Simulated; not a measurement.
The parent structure is Na2S in the anti-fluorite structure (space group Fm-3m, No. 225).

```yaml
crystal:
  lattice:
    - [0.00000, 3.28397, 3.28397]
    - [3.28397, 0.00000, 3.28397]
    - [3.28397, 3.28397, 0.00000]
  atoms:
    - { symbol: Na, position: [0.25000, 0.25000, 0.25000] }
    - { symbol: Na, position: [0.75000, 0.75000, 0.75000] }
    - { symbol: S, position: [0.00000, 0.00000, 0.00000] }
```

Cartesian axes are those of the cell as printed.

All numbers come from PBE (PAW; 420 eV plane waves; no spin-orbit coupling).

Now apply this change: every lattice vector is stretched by 1.00 %; the atoms relax in the strained cell.

Task: Predict the stress tensor and what it implies for the stiffness.

Result: Stress of the strained cell less that of the base (GPa, compression positive):
```
  -0.79    0.00    0.00
   0.00   -0.79    0.00
   0.00    0.00   -0.79
```

Then B = −ΔP/(ΔV/V₀) with ΔV/V₀ = 0.0303 gives secant stiffness values (nonlinear terms included at this strain): B ≈ 26 GPa.

Whether these cells are dynamically stable was not tested.
